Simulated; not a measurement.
Starting structure for S on the 1x1 (111) surface of ScAl3 (cut with top plane 3 Al + Sc), one in a 1x1 cell, started at the site 'hollow Al-Al-Sc over Al at depth 2.5 Å'.

Host crystal: ScAl3, a metal or without a clear band gap (PBE).

```
CELL_PARAMETERS angstrom
      5.80708     0.00000     0.00000
     -2.90354     5.02908     0.00000
      0.00000     0.00000    26.50000
ATOMIC_POSITIONS crystal
  Al 0.32929 0.16464 0.36051
  Al 0.83536 0.16464 0.36051
  Al 0.83536 0.67071 0.36051
  Sc 0.33333 0.66667 0.36631
  Al 0.67185 0.83592 0.45346
  Al 0.16408 0.83592 0.45346
  Al 0.16408 0.32815 0.45346
  Sc 0.66667 0.33333 0.45669
  Al 0.99482 0.49741 0.54654
  Al 0.50259 0.49741 0.54654
  Al 0.50259 0.00518 0.54654
  Sc 0.00000 0.00000 0.54331
  Al 0.33738 0.16869 0.63949
  Al 0.83131 0.16869 0.63949
  Al 0.83131 0.66262 0.63949
  Sc 0.33333 0.66667 0.63369
  S  0.00133 0.50066 0.71949
```

These are PBE (plane waves to 420 eV, PAW) values and carry that method's errors.

Model: 17-atom slab, 7.4 Å thick at the start under the adsorbate (thin: gaps and levels are the slab's own), 6x6x1 mesh, Fermi-Dirac 0.1 eV, dipole correction, 8 atoms held, the rest relaxed; held to the start's symmetry, so lower structures may exist; no spin, no spin-orbit, no U, no dispersion correction. Held atoms (counted from 1): 1, 2, 3, 4, 5, 6, 7, 8.

Task: Which atoms move most when this structure relaxes, how far, and what energy is gained?

Result: the energy falls by 1.08 eV. At the end it is bonded to 2 Al + Sc. In PBE this state lies 0.05 eV over the lowest of the starts that converged ('hollow Al-Al-Sc over Al at depth 4.9 Å'). Moves over a fifth of the largest (Å, atoms counted from 1):

```tsv
atom	Δx	Δy	Δz
S17	-0.08	-0.05	-0.49
Al13	0.06	0.04	-0.23
Al14	-0.04	-0.11	0.05
Al15	-0.12	0.03	0.05
```

Path of the relaxation:

```csv
step,E − E_final (eV),largest force component (eV/Å)
1,1.080,3.110
2,0.362,1.950
3,0.055,0.227
4,0.014,0.128
5,0.000,0.036
6,0.000,0.007
```
